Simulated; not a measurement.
**Response to strain in Ti3Al**

Take Ti3Al (space group P6_3/mmc, No. 194; a = 5.755 Å, c = 4.655 Å) as the base. Axes: x lies along a and z along c of the hexagonal cell.

Strains are applied to the cell and any free atomic positions relax; under biaxial strain the out-of-plane vector relaxes too; under stress the whole cell relaxes.

Method: PBE, no SOC, earlier PAW set.

Notes on the quantities. pressure: mean of the normal stresses, compression positive; energy relative to the base: free energy F.

```json
[
 {"variant": "base", "volume per atom": "16.69 Å³", "pressure": "0.0 GPa", "energy relative to the base": "0 meV/atom", "space group": "P6_3/mmc (No. 194)"},
 {"variant": "biaxial strain +1.27 %, plane normal [001], relaxed out of plane", "volume per atom": "16.99 Å³", "pressure": "-1.9 GPa", "energy relative to the base": "+3.8 meV/atom", "space group": "P6_3/mmc (No. 194)"},
 {"variant": "isotropic strain −0.77 %", "volume per atom": "16.31 Å³", "pressure": "2.8 GPa", "energy relative to the base": "+3.3 meV/atom", "space group": "P6_3/mmc (No. 194)"},
 {"variant": "isotropic strain −0.60 %", "volume per atom": "16.39 Å³", "pressure": "2.1 GPa", "energy relative to the base": "+2.0 meV/atom", "space group": "P6_3/mmc (No. 194)"},
 {"variant": "isotropic strain +5.76 %", "volume per atom": "19.74 Å³", "pressure": "-13.9 GPa", "energy relative to the base": "+152 meV/atom", "space group": "P6_3/mmc (No. 194)"},
 {"variant": "uniaxial strain ε_zz = −1.49 %", "volume per atom": "16.44 Å³", "pressure": "1.9 GPa", "energy relative to the base": "+2.7 meV/atom", "space group": "P6_3/mmc (No. 194)"},
 {"variant": "uniaxial strain ε_zz = −0.42 %", "volume per atom": "16.62 Å³", "pressure": "0.5 GPa", "energy relative to the base": "+0.2 meV/atom", "space group": "P6_3/mmc (No. 194)"},
 {"variant": "uniaxial stress, 2 GPa tension along z", "volume per atom": "16.78 Å³", "pressure": "–", "energy relative to the base": "+1.1 meV/atom", "space group": "P6_3/mmc (No. 194)"},
 {"variant": "tensor shear ε_xy = −0.72 %", "volume per atom": "16.69 Å³", "pressure": "0.0 GPa", "energy relative to the base": "+0.5 meV/atom", "space group": "P2_1/m (No. 11)"}
]
```

Beyond what the load breaks, stability against distortions was not tested. The final runs are not spin-polarised.
